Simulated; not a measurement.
# How far PBE and PBEsol part for AlAs, biaxial strain +1.66 %, plane normal [001], relaxed out of plane

Base system: AlAs in the zinc blende structure (space group F-43m, No. 216; a = 5.728 Å). Axes: x, y, z lie along the cube axes.

(Cell as relaxed with PBE.)

Levels (PAW, earlier PAW set): PBE (420 eV, without spin-orbit coupling); PBEsol (420 eV, no SOC).

Each level relaxes its own structure.

| base | PBE | PBEsol |
|---|---|---|
| volume per atom | 23.49 Å³ | 22.84 Å³ |
| lattice parameter a | 5.728 Å | 5.674 Å |
| band gap | 1.50 eV | 1.34 eV |

Perturbation: biaxial strain +1.66 %, plane normal [001], relaxed out of plane (Cartesian); in-plane vectors clamped, the third vector and the atoms free.

| quantity | PBE | PBEsol |
|---|---|---|
| hole mass | 0.099 mₑ out of plane, 0.48 mₑ in plane (at Γ) | … |
| out-of-plane strain | -1.59 % | … |
| electron mass | 1.00 mₑ along k, 0.26 mₑ across (at X) | … |
| band gap | 1.34 eV | … |

**Question.** What does PBEsol give?

**Answer.** 
- hole mass, PBEsol: 0.10 mₑ out of plane, 0.46 mₑ in plane (at Γ)
- out-of-plane strain, PBEsol: -1.70 %
- electron mass, PBEsol: 0.89 mₑ along k, 0.25 mₑ across (at X)
- band gap, PBEsol: 1.17 eV

PBE's out-of-plane strain lies 0.11 % above PBEsol's; PBE's band gap lies 0.17 eV above PBEsol's. Neither level is exact; PBEsol is the comparison here, not a measurement.

Masses are band curvatures over ±0.01 Å⁻¹ around the edge. Along k means along the line from Γ to the band edge. Stability against distortions was not tested.
